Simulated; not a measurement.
Start from BeS in the zinc blende structure (space group F-43m, No. 216; a = 4.876 Å). Axes: x, y, z lie along the cube axes.

Computed with Kohn–Sham DFT with the PBE functional, run with PAW and 420 eV plane waves, without spin-orbit coupling, earlier PAW set.

Before the change:

| Item | Value |
|---|---|
| Pressure | 0.0 kbar |

Now apply this change: biaxial strain +0.68 %, plane normal [001], relaxed out of plane (Cartesian); in-plane vectors clamped, the third vector and the atoms free.

How does this affect the pressure?

The pressure (mean of the normal stresses, compression positive) goes from zero to -7.6 kbar.

Estimate the effect on the energy relative to the base.

The energy increases by 0.7 meV/atom.

What does the calculation give for the out-of-plane strain after the change?

The out-of-plane strain amounts to -0.52 %.

Stability against distortions was not tested.
